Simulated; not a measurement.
Starting geometry of a relaxation of a model of amorphous In24O41Nb2, as a machine-learned potential (CHGNet) left it. It is a model cell: composition and starting density were chosen by hand, and all elements were melted together.

```xyz
67
Lattice="9.8134 0.0000 0.0000 0.0000 9.8134 0.0000 0.0000 0.0000 9.8134" Properties=species:S:1:pos:R:3 pbc="T T T"
In     9.3172     0.8961     4.6422
In     4.0170     3.6208     3.3432
In     6.5654     6.6859     2.2825
In     9.4099     6.0209     9.8034
In     8.4054     2.9660     7.5749
In     0.0673     2.3946     0.9910
In     2.9452     7.1586     7.7852
In     5.1124     3.9850     6.9823
In     6.2823     3.2279     0.5038
In     5.5160     9.4648     0.1004
In     5.0365     6.9457     5.1235
In     8.5759     6.0435     5.9278
In     2.4047     0.6245     2.7121
In     7.4346     3.6205     3.9013
In     2.8125     4.4639     0.0623
In     6.5011     6.5981     8.7647
In     5.8758     0.2322     3.3034
In     1.1814     7.8741     4.9588
In     9.5131     9.2362     8.1117
In     3.3601     0.2844     6.1126
In     3.3080     7.3790     1.6426
In     6.4439     0.4150     7.0180
In     0.9091     4.9114     2.9210
In     2.5430     0.8109     9.2125
O      4.1037     1.4598     3.6537
O      7.3668     1.5040     4.1461
O      3.0332     5.2343     2.1848
O      8.5532     0.8508     6.7160
O      4.8102     4.2567     9.1864
O      8.2103     2.9497     9.6624
O      9.1603     8.6440     4.1310
O      1.9886     9.1806     7.7292
O      4.9305     7.8479     3.1638
O      1.6193     0.3820     4.8495
O      7.0967     8.7689     8.4878
O      5.9534     1.2485     1.3357
O      0.2332     0.6376     2.2744
O      9.2291     3.3992     2.8759
O      2.3589     6.6109     9.6882
O      2.4345     5.0486     7.4744
O      5.3788     9.3892     5.4333
O      0.3899     3.1495     6.5191
O      9.5980     8.1629     0.1673
O      6.3033     2.4093     7.7487
O      4.4659     0.2698     8.1309
O      7.4614     8.6966     2.0846
O      3.2672     2.4979     6.5969
O      3.1454     7.7564     5.7561
O      5.9137     4.0938     2.5053
O      8.3007     5.5416     8.0084
O      9.7103     7.6646     6.6969
O      1.7131     8.2241     2.8159
O      2.4521     2.3434     0.9644
O      7.4284     4.1264     5.9401
O      0.4576     1.1949     9.0602
O      5.0982     6.3679     7.2398
O      7.0104     6.2665     4.3711
O      7.3396     5.6263     0.6556
O      5.2372     7.3863     0.5023
O      0.7607     4.4432     0.6355
O      9.4506     6.5451     2.2490
O      2.0402     3.4385     4.0917
O      0.7373     5.6495     4.9805
O      3.3955     9.4835     1.0085
O      4.2809     4.7514     5.1781
Nb     9.3835     8.4837     2.1559
Nb     1.9992     3.8605     6.0146
```

These are PBE, scalar-relativistic without spin-orbit coupling (plane waves to 420 eV, PAW) values and carry that method's errors. Sampling: the zone centre alone; Fermi-Dirac width 0.02 eV; no spin polarisation. The cell may change its shape at fixed volume.

Neighbours within In-In 3.12 Å, In-O 2.70 Å, In-Nb 3.12 Å, O-O 1.58 Å, O-Nb 2.53 Å, Nb-Nb 3.12 Å count as bonded. Two cations that share two anions don't count as bonded, nor two that share one unless they lie closer than In-In 3.04 Å, In-Nb 3.04 Å, Nb-Nb 3.04 Å.

Q: What does the relaxation do?

A: The energy falls by 38 meV/atom in 41 steps, and the largest force component goes from 0.60 to 0.019 eV/Å. Self-consistency was reached. Stress components of up to 1.7 GPa stay. Mean coordination at one set of cut-offs (metal atoms count anions alone where O, N, F or Cl are present): In 5.54 to 5.58, O 3.51 to 3.56, Nb 5.50 to 6.00.

Q: Which 6 atoms move most, and how (Å, apart from the cell's own change and a common shift)?

A: 
```tsv
atom	dx	dy	dz
O54	1.46	0.01	-0.73
O44	0.19	0.65	-1.28
O45	0.77	0.98	0.04
O51	0.75	-0.03	0.94
O42	0.14	0.50	1.05
O32	1.00	0.16	0.02
```
